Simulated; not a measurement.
Consider this model of molten Zr₄₀O₇₈. The frame is taken from the liquid, at a set temperature of 3300 K (mean kinetic temperature of the stretch 3177 K), run with the CHGNet potential and a short-range wall. O atoms were pushed apart under 1.9 Å during the dynamics, to hinder bonds among them. The volume is set by the preparation, not predicted. It is a model cell: composition and starting density were chosen by hand, and all elements were melted together. Formal charges leave 4 electrons over. Levels lie close to the Fermi energy in this frame, and no moments were tried. The stretch lasted under a few ps.

```
Zr20O39
1.0
   11.60760     0.00000     0.00000
    0.00000    11.60760     0.00000
    0.00000     0.00000    11.60760
Zr O
40 78
Cartesian
  9.64635   1.03959   6.69038
 11.17789   6.21210   9.27085
  2.80916   8.48783   2.46954
  9.26058   0.10759   3.44668
  1.99102   5.59135   0.02622
  0.92380   6.32618   5.76596
  6.45452   6.62659   6.41305
  6.16318   3.92173   3.24125
  4.32937   6.19094   9.14211
  3.63677   3.22502   9.92617
  2.22762   2.44551   1.57902
  9.28475   4.92570   4.34889
  6.76315   4.92124  11.53046
 11.22957   0.51394   1.07620
  9.25486   8.09625   7.13655
  6.32542   1.66639   1.35041
  4.44449   3.94083   6.53293
  3.71606  10.92265   0.43098
  0.97759   3.16575   7.37000
  0.52867   8.66894  11.53538
  2.21795   8.59717   8.26055
  8.27688   7.72343  10.46192
  6.90998   2.05785   9.27145
  2.18449   0.16425   9.38857
  6.64235   7.60832   3.02216
  1.24423  10.88242   5.94849
  7.69964  10.05913   1.33125
 10.65222   8.60704   3.20365
  5.13743   7.81304   0.34829
  4.03457   1.45867   4.24483
  7.01236  10.44109   5.10642
 10.49644   1.11876   9.53052
  9.71504   3.09701   0.67059
  6.58251  10.54164   9.85785
  4.68620  11.55064   7.33346
  9.04630   4.57705   8.01813
  3.61210   5.37517   3.37197
 11.33061   5.76215   1.76958
  3.61471   8.36392   5.50412
 11.54869   2.86502   4.40951
  3.96917   7.27298   7.52988
  6.57897   9.67936   3.32430
 10.91420   8.24385   8.70842
  1.23378   7.58992   1.14357
  2.81517   5.16216   9.85775
  7.55407   8.18161   0.61376
  2.93133   3.70421   8.12719
  3.84447   7.61444  10.38616
  1.40146   6.36786   7.79593
  8.47968   1.97585  10.50995
 11.15351  10.38042   4.77032
  3.89791   1.40491   8.84394
  8.19517   4.14550   3.24141
  7.83673   4.48791   6.22472
  5.00814   1.82416   6.34576
  7.80578   0.93381   5.48608
 10.97033  11.16482  10.88454
  6.21747   1.14406  10.92165
  9.01741   2.64790   8.24190
  5.37401   3.50949  10.53247
  5.65240   4.93902   5.09607
  9.92603   2.62287   5.21859
  5.70567   8.66102   5.71833
  7.89441   6.76568   7.74971
  6.13479   6.43513   1.80540
  0.34180   2.22667   2.32354
  1.09399   7.14721  10.25264
  2.33025   3.11678   5.84550
  4.62203   9.37533   1.63513
  1.78354  10.19083  10.57810
  3.30806   7.05197   1.19822
  1.27565  10.65875   8.11900
  7.64350   4.15456   9.33151
  9.30903   6.27367   9.34926
  5.66250   5.24031   7.73267
  8.24186  10.49982  10.73487
 10.49498  10.72011   2.20454
 10.98549   4.59157   8.33735
 10.23344  11.16866   8.06171
  7.14296   6.47105   4.39754
  2.73405   9.91893   4.27857
  8.91214   5.31064  11.59702
  2.78576   3.63388   0.04947
  9.86050   6.86327   2.73958
  0.33603   1.44047   6.16089
  4.62673  10.28150  10.35565
 10.06214   8.15103  11.44715
  5.38814  11.23812   5.44566
  2.86553   0.79778   6.19963
  6.46656   0.10616   8.12291
  3.95600   1.31948   1.02069
  4.02437   9.63802   7.56603
  0.04644   5.29555  11.47387
  5.92032  11.06062   0.89309
 10.90504   2.34081  11.11696
  4.15803   7.19129   3.75049
  4.96147   4.83618   1.67326
  8.57918   9.81806   3.50222
  7.31679   8.64588   8.69471
 11.48565   4.48684   5.85443
  9.37330   1.12197   1.53275
  6.21410   6.83956  10.26756
  1.04136   1.80470   8.84451
  8.45840   9.62004   6.14320
  7.48635   3.51929   1.15137
  2.56081   6.14697   4.97556
  1.69095   8.65726   6.29192
  2.04717  10.08383   1.37327
  7.57059   0.25012   2.58860
 11.33103   5.51774   3.87745
  2.46731   0.90666   2.84127
  5.86290   1.90911   3.43017
 10.33016   3.74365   2.50114
  4.26622   3.35212   4.10062
  1.08326   7.56587   3.60472
 10.30783   7.00715   5.78983
  1.80156   4.73878   2.16506
  1.80303   1.48142  11.21455
```

Method: PBE, scalar-relativistic without spin-orbit coupling (plane waves to 420 eV, PAW). Sampling: the zone centre alone; Fermi-Dirac width 0.1 eV; no spin polarisation. One k-point is coarse where levels lie close to the Fermi energy, as here: forces can move by some tenths of an eV/Å on a denser mesh.

Problem. What static pressure (without the ions' kinetic part) does the frame have on this sampling and cutoff?

Solution. 0.69 GPa

Problem. List the forces that the calculation returns.

Solution. 
```
atom     Fx     Fy     Fz
----  -----  -----  -----
Zr1   -1.28  -0.30  -1.23
Zr2    4.29   4.45   2.07
Zr3   -2.96   2.13   0.73
Zr4    0.41   0.73   1.72
Zr5    3.15   1.02   0.29
Zr6   -5.44   0.71   0.04
Zr7    0.01  -1.64  -0.56
Zr8    0.39   1.55   0.55
Zr9    1.91   1.35  -0.90
Zr10  -3.47  -3.83   0.54
Zr11   0.06  -0.91  -1.49
Zr12   2.69   3.21   4.31
Zr13   2.06  -0.17  -0.73
Zr14   2.09   0.09  -2.38
Zr15   2.13   1.90   1.53
Zr16  -0.53  -4.06  -1.57
Zr17  -0.91  -3.86  -1.96
Zr18   0.43   1.02   1.66
Zr19   1.97   0.55  -1.51
Zr20  -3.24   4.76  -5.13
Zr21  -0.71  -1.07   0.90
Zr22   1.91   0.26  -3.09
Zr23   1.80   2.19   2.30
Zr24  -0.40   2.76   2.32
Zr25   0.83   4.95   4.31
Zr26   0.59   0.94  -1.27
Zr27  -1.20   3.73   0.37
Zr28   1.14   1.23   2.42
Zr29  -1.21  -0.65  -1.45
Zr30  -1.44  -3.00   3.01
Zr31   1.50  -0.70  -0.79
Zr32  -1.03  -1.66   1.41
Zr33  -4.99   2.81   1.20
Zr34  -0.33  -0.87  -1.24
Zr35  -2.24   2.35  -2.71
Zr36  -5.50   1.43  -2.13
Zr37  -0.92  -2.11  -1.81
Zr38  -1.74   0.14   5.32
Zr39   1.62   1.21  -0.33
Zr40   3.36   1.74  -0.90
O41   -0.92  -0.25  -0.78
O42   -3.52  -2.35  -2.32
O43   -0.88  -0.70  -2.10
O44   -0.82  -3.88   3.26
O45    0.31   0.80   0.71
O46   -2.44   0.35   2.70
O47    0.86   0.67  -1.98
O48   -0.53   0.81  -0.10
O49   -0.70   1.07  -0.92
O50    1.24  -0.98  -0.25
O51    0.92   0.58   0.71
O52   -0.01  -1.88   0.92
O53   -4.33  -1.39  -1.10
O54    2.99   1.25  -0.23
O55    0.16   4.44   0.27
O56    3.31  -2.47   0.15
O57    0.06   1.96   0.36
O58    0.12   0.36  -1.94
O59    1.77  -5.60  -2.31
O60    3.15   1.66  -0.08
O61   -2.32   0.20   0.76
O62   -2.31  -0.20  -0.80
O63   -0.22  -2.29  -0.17
O64   -0.23  -1.38  -3.88
O65    0.58  -0.16  -5.00
O66    0.27  -2.19  -0.69
O67    1.70   1.63   0.86
O68   -0.51   1.62  -0.85
O69   -1.47  -2.21  -0.63
O70    1.59  -0.92  -0.88
O71    2.92  -2.12  -0.35
O72    0.24  -1.82  -3.01
O73   -2.29  -0.01   1.69
O74   -1.07  -0.34   0.52
O75   -2.05  -0.59  -0.03
O76    0.10  -1.04   2.53
O77    1.34  -2.89  -0.54
O78    2.00  -3.35  -0.78
O79   -0.97   3.79  -0.63
O80    2.61   0.27   1.17
O81    1.09  -1.80   1.52
O82   -2.09  -0.71   0.93
O83   -0.24   2.13   0.45
O84   -1.38   1.58  -0.58
O85   -1.67  -0.49  -0.27
O86   -0.55  -0.02  -0.09
O87    1.43   0.10   0.17
O88   -3.73   1.30   0.30
O89   -0.93  -4.21  -1.01
O90    2.03   0.79   2.08
O91    2.75  -0.13  -0.21
O92   -2.49   0.79   0.04
O93   -0.34  -1.32  -0.82
O94    2.08  -0.12   0.01
O95    2.62  -0.92  -0.42
O96    2.13   3.37  -0.45
O97   -1.40  -4.11   1.50
O98    4.82  -0.92  -0.63
O99    0.42   3.03   3.49
O100   1.18  -2.11   1.65
O101   1.63   2.33  -0.77
O102   0.24  -1.73   2.04
O103  -2.00  -0.62   0.03
O104   0.91  -1.23   1.22
O105  -2.16  -2.87  -0.23
O106   2.95  -1.22   0.85
O107  -0.21   0.12   1.19
O108  -0.14  -0.85   0.47
O109  -1.81   0.89  -0.76
O110   0.64  -2.13  -0.57
O111   1.66   0.98   3.04
O112   0.91  -0.76  -2.17
O113   0.28   2.00  -0.65
O114  -2.78   2.80  -0.47
O115  -1.32   2.34  -0.41
O116  -0.61   0.80   0.70
O117   0.38   0.36  -0.36
O118   0.25  -2.33   1.12
```
(forces in eV/Å)
